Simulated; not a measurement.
Output of an unnamed-code run (abridged):

```
WARN dft: RAYON_NUM_THREADS=1 ignored (pool sized by the plan → 1); use --threads N
Pseudopotentials: kind: paw
Pseudopotential: Al, paw, valence charge 3
Pseudopotential: Fe, paw, valence charge 16
Crystal: 4 atoms, lattice volume = 47.414 Å³
Basis set: ecut = 420 eV, 941 PW (Γ), exchange–correlation on 60×60×60 points (8 copies of the dense FFT grid, shifted against one another)
Bands: 38, of which v1, the nominal top of the filled ones, is band 26 counted from 1 (25 counted from 0)
Symmetry: 8 space group operations
Space group: I4mm (ITA 107), of the structure as read, at distance tolerance 3.6e-5 Å
Magnetic group: BNS 107.227 (UNI 887), of the structure as read, at distance tolerance 3.6e-5 Å
k-points: 30 of 216 (time reversal used)
PAW frozen core: Al, regenerated for the run's functional, and the local potential with it
PAW frozen core: Fe, regenerated for the run's functional, and the local potential with it
Initial density: superposition of atomic densities (chi_scale 0.1, normalization cell)
Starting moments: Σ|m| = 12 μB on 3 of 4 sites
Initial wavefunctions: pseudopotential atomic-orbital guess
Eigensolver: davidson
Functional: x = pbesol(κ = 0.804, μ = 0.12345679012345678), c = pbesol(β = 0.046)
SCF iter   1: F=—  HF=-13872.931821 eV  |F-HF|=—  |Δ(HF+E_count)|=         —  Δρ=2.01e-1 (↑2.01e-1 ↓1.01e-1)  dr2=4.41e0  dr2_m=9.54e0  M=6.439 μB ∫|m|=6.777 μB  β_m=0.30  ethr=3.10e-3  ⟨swp⟩=6.2  Hψ=8656  notcnv=0  defer=8
Mixer restart at iter 1: flushing history
all-band conjugate gradients solve this SCF's bands
preconditioner: auto → Kerker (q_TF=auto, 2.762 Å⁻¹)
spin=Collinear: Kerker preconditioning applied to the charge; magnetization (m = ρ↑ − ρ↓) channel mixes plain (no charge-response kernel on spin).
SCF iter   2: F=—  HF=-13870.551540 eV  |F-HF|=—  |Δ(HF+E_count)|=    2.38e0  Δρ=1.01e-1 (↑1.01e-1 ↓7.95e-2)  dr2=4.42e-1  dr2_m=3.47e0  M=6.717 μB ∫|m|=7.116 μB  β_m=0.47  ethr=3.10e-3  ⟨swp⟩=2.6  Hψ=4139  notcnv=0  defer=157
SCF iter   3: F=—  HF=-13871.517035 eV  |F-HF|=—  |Δ(HF+E_count)|=   9.65e-1  Δρ=4.37e-2 (↑4.37e-2 ↓4.09e-2)  dr2=1.38e-1  dr2_m=7.57e-1  M=6.332 μB ∫|m|=6.839 μB  β_m=0.63  ethr=8.67e-4  ⟨swp⟩=2.5  Hψ=3642  notcnv=0  defer=157
SCF iter   4: F=—  HF=-13871.902307 eV  |F-HF|=—  |Δ(HF+E_count)|=         —  Δρ=1.05e-2 (↑8.54e-3 ↓1.05e-2)  dr2=1.74e-1  dr2_m=1.01e-2  M=6.094 μB ∫|m|=6.673 μB  β_m=0.63  ethr=2.72e-4  ⟨swp⟩=2.1  Hψ=3861  notcnv=0  defer=165
Mixer restart at iter 4: flushing history
SCF iter   5: F=—  HF=-13871.868880 eV  |F-HF|=—  |Δ(HF+E_count)|=   3.34e-2  Δρ=8.18e-3 (↑8.18e-3 ↓5.30e-3)  dr2=2.43e-2  dr2_m=1.43e-2  M=6.022 μB ∫|m|=6.586 μB  β_m=0.74  ethr=2.72e-4  ⟨swp⟩=2.1  Hψ=3435  notcnv=0  defer=165
SCF iter   6: F=—  HF=-13871.857946 eV  |F-HF|=—  |Δ(HF+E_count)|=   1.09e-2  Δρ=3.86e-3 (↑1.80e-3 ↓3.86e-3)  dr2=1.62e-2  dr2_m=1.47e-3  M=6.033 μB ∫|m|=6.595 μB  β_m=0.81  ethr=4.76e-5  ⟨swp⟩=2.0  Hψ=4568  notcnv=0  defer=163
SCF iter   7: F=—  HF=-13871.855913 eV  |F-HF|=—  |Δ(HF+E_count)|=   2.03e-3  Δρ=4.03e-3 (↑4.03e-3 ↓1.68e-3)  dr2=9.44e-3  dr2_m=7.09e-4  M=6.000 μB ∫|m|=6.553 μB  β_m=0.86  ethr=3.17e-5  ⟨swp⟩=2.0  Hψ=3649  notcnv=0  defer=163
SCF iter   8: F=—  HF=-13871.855429 eV  |F-HF|=—  |Δ(HF+E_count)|=   4.84e-4  Δρ=1.93e-3 (↑1.93e-3 ↓9.11e-4)  dr2=2.38e-3  dr2_m=1.66e-4  M=6.006 μB ∫|m|=6.560 μB  β_m=0.68  ethr=1.85e-5  ⟨swp⟩=2.2  Hψ=3179  notcnv=0  defer=163
SCF iter   9: F=—  HF=-13871.854902 eV  |F-HF|=—  |Δ(HF+E_count)|=   5.27e-4  Δρ=2.89e-4 (↑2.89e-4 ↓1.85e-4)  dr2=7.59e-5  dr2_m=4.72e-6  M=6.017 μB ∫|m|=6.571 μB  β_m=0.81  ethr=4.66e-6  ⟨swp⟩=2.1  Hψ=3256  notcnv=0  defer=163
SCF iter  10: F=—  HF=-13871.854890 eV  |F-HF|=—  |Δ(HF+E_count)|=   1.23e-5  Δρ=1.12e-4 (↑5.85e-5 ↓1.12e-4)  dr2=9.78e-6  dr2_m=9.67e-7  M=6.017 μB ∫|m|=6.571 μB  β_m=0.91  ethr=1.49e-7  ⟨swp⟩=2.4  Hψ=3055  notcnv=0  defer=163
SCF iter  11: F=—  HF=-13871.854889 eV  |F-HF|=—  |Δ(HF+E_count)|=   1.55e-6  Δρ=5.17e-5 (↑3.95e-5 ↓5.17e-5)  dr2=3.08e-6  dr2_m=8.22e-8  M=6.018 μB ∫|m|=6.572 μB  β_m=0.94  ethr=1.92e-8  ⟨swp⟩=2.2  Hψ=3096  notcnv=0  defer=163
SCF iter  12: F=—  HF=-13871.854889 eV  |F-HF|=—  |Δ(HF+E_count)|=   1.04e-7  Δρ=1.80e-5 (↑1.80e-5 ↓1.77e-5)  dr2=5.24e-7  dr2_m=2.30e-9  M=6.018 μB ∫|m|=6.572 μB  β_m=0.97  ethr=6.04e-9  ⟨swp⟩=1.1  Hψ=2296  notcnv=0  defer=163
SCF iter  13: F=—  HF=-13871.854888 eV  |F-HF|=—  |Δ(HF+E_count)|=   4.26e-8  Δρ=1.69e-6 (↑1.69e-6 ↓1.13e-6)  dr2=3.72e-9  dr2_m=5.86e-11  M=6.018 μB ∫|m|=6.572 μB  β_m=0.99  ethr=1.03e-9  ⟨swp⟩=2.0  Hψ=2611  notcnv=0  defer=163
SCF iter  14: F=-13871.854888 eV  HF=-13871.854888 eV  |F-HF|=1.50e-8  |Δ(HF+E_count)|=  3.40e-10  Δρ=3.84e-6 (↑1.64e-6 ↓3.84e-6)  dr2=1.51e-8  dr2_m=5.87e-10  M=6.018 μB ∫|m|=6.572 μB  ethr=7.30e-12  ⟨swp⟩=6.4  Hψ=8500  notcnv=0
SCF 1 converged in 14 iterations: F = -13871.854888 eV  dr2 = 1.51e-8
SCF converged after 14 iterations
Magnetization: 6.0179 μB (28.5090 up, 22.4910 down)
Absolute magnetization: 6.5723 μB (∫|ρ↑−ρ↓|, with the PAW one-centre terms)
Spin contamination: 0.1255 ħ² per cell (⟨S²⟩ above its minimum at these occupations)
Per-site moments (μB) at R_I (Å): [(-0.07283423182136034, 1.0144632601080092), (2.3944745470145783, 1.0262317896406834), (1.9225598429529354, 1.0144632601080092), (1.9225598429529343, 1.0144632601080092)]
Free energy (F): -13871.854888 eV
Harris-Foulkes:  -13871.854888 eV  (|F-HF|=1.50e-8)
Internal energy: -13871.731996 eV  (E = F + TS)
E sigma→0 (E₀):  -13871.793442 eV
Entropy (-TS):   -0.122892 eV (-30.723 meV/atom)
Fermi energy:    15.876720 eV
--- Per-component energies (eV) ---
  E_band       = -723.297574
  E_kinetic    = 1079.991409
  E_local      = -7416.317845  (includes V_loc(G=0)·N_el)
  E_nonlocal   = 670.250854
  E_hartree    = 3162.661335
  E_xc         = -392.041423
  E_vxc        = -485.079985  (∫ρ·V_xc dr)
  E_paw        = -4460.528977  (= ΣΔE_a)
  E_vpaw       = -897.466548  (= ΣTr[D̂ρ^β])
  E_aug_tail   = 0.002446  (compensation charges beyond the density's cutoff)
  E_ewald      = -6516.306540
  E_core_change = 0.556744  (= ΣΔE_core)
  E_smearing   = -0.122892  (= −TS)
  E_closure    = 0.000000  (closes the sum)
  Σ components = -13871.854888   (vs F -13871.854888, Δ=0.00e0)
--- Forces (eV/Å), atoms counted from 1 ---
  atom   1  Al    -0.00000000     0.00000000    -0.47971239
  atom   2  Fe     0.00000000     0.00000000     0.04769870
  atom   3  Fe    -0.00000000     0.00000000     0.21600726
  atom   4  Fe    -0.00000000     0.00000000     0.21600726
  max |Σ_I F_I| component: 8.24e-7 eV/Å
--- Stress (GPa, compression-positive) ---
       -7.111734       0.000000      -0.000000
        0.000000      -7.111734      -0.000000
       -0.000000      -0.000000      -7.169788
  P = ⅓ Tr σ = -7.1311 GPa (-71.311 kbar)
  The stress holds the Pulay correction. Without it, at fixed plane waves, as pw.x and ABINIT print it: P = -7.2151 GPa
--- Band table (eV; the first three rows and the last of 60) ---
  k-point 0 ↑: bands = ["-72.0093", "-71.5582", "-71.5486", "-38.2009", "-38.2004", "-38.2004", "-37.7744", "-37.7742", "-37.7742", "-37.7091", "-37.7086", "-37.7086", "6.2245", "11.7564", "11.7626", "12.2354", "12.2354", "12.2412", "13.0689", [...]
  k-point 1 ↑: bands = ["-72.0085", "-71.5580", "-71.5495", "-38.2030", "-38.2027", "-38.2007", "-37.7696", "-37.7694", "-37.7645", "-37.7192", "-37.7115", "-37.7112", "6.6220", "11.7433", "11.7487", "12.0361", "12.4727", "12.4752", "13.0088", [...]
  k-point 2 ↑: bands = ["-72.0070", "-71.5571", "-71.5519", "-38.2074", "-38.2071", "-38.1998", "-37.7586", "-37.7584", "-37.7468", "-37.7394", "-37.7183", "-37.7180", "7.7493", "11.2137", "11.8386", "11.8392", "12.7228", "12.7537", "12.7575", [...]
  k-point 29 ↓: bands = ["-69.3401", "-69.3352", "-69.2100", "-35.7017", "-35.7017", "-35.6255", "-35.5548", "-35.5548", "-35.5491", "-35.4560", "-35.3704", "-35.3704", "9.9316", "10.6811", "12.5731", "12.8094", "14.5760", "14.5760", "14.6397", [...]
```

The structure:

```
CELL_PARAMETERS angstrom
      0.00000     2.87270     2.87270
      2.87270     0.00000     2.87270
      2.87270     2.87270     0.00000
ATOMIC_POSITIONS crystal
  Al 0.00870 0.00870 0.99130
  Fe 0.50000 0.50000 0.50000
  Fe 0.25000 0.25000 0.25000
  Fe 0.75000 0.75000 0.75000
```
Moments meant for the start (each program seeds them in its own way; μB, in the order of the atoms Al Fe Fe Fe): 0.0 4.0 4.0 4.0.

Task: Reconstruct the input of this run.

Result: Other spellings and defaults could give the same log, and not every line can be read from it. The input that was run (DFT, PBEsol, plane waves, default PAW files made with PBE):

Unnamed-code input:
```yaml
crystal:
  lattice:
    - [0.000000, 2.872704, 2.872704]
    - [2.872704, 0.000000, 2.872704]
    - [2.872704, 2.872704, 0.000000]
  atoms:
    - { symbol: Al, position_ang: [0.000000, 0.000000, 0.050002] }
    - { symbol: Fe, position_ang: [2.872704, 2.872704, 2.872704], spin: 4.0 }
    - { symbol: Fe, position_ang: [1.436352, 1.436352, 1.436352], spin: 4.0 }
    - { symbol: Fe, position_ang: [4.309056, 4.309056, 4.309056], spin: 4.0 }
basis:
  ecutwfc: 420.0
kpoints:
  mp_grid:
    grid: [6, 6, 6]
hamiltonian:
  xc: pbesol
  pseudopotentials:
    kind: paw
magnetization:
  spin_polarized: true
scf:
  occupations:
    method: fermi_dirac
    width: 0.1
output:
  forces: true
  eigenvalues: true
  stress: true
```

The starting cell comes from a database of computed structures (which also holds hypothetical and non-ambient phases and stackings), without a prior relaxation at this level. Its lattice was rescaled by up to half a per cent. One atom was moved a little off its site on purpose. The magnetic order is the one reached from the typed start; others were not searched systematically. With a pressure of about -7 GPa the cell is away from its equilibrium volume at this level. The unnamed code's pressure includes its estimate of the finite-basis (Pulay) stress.

The unnamed code is an electronic-structure program.
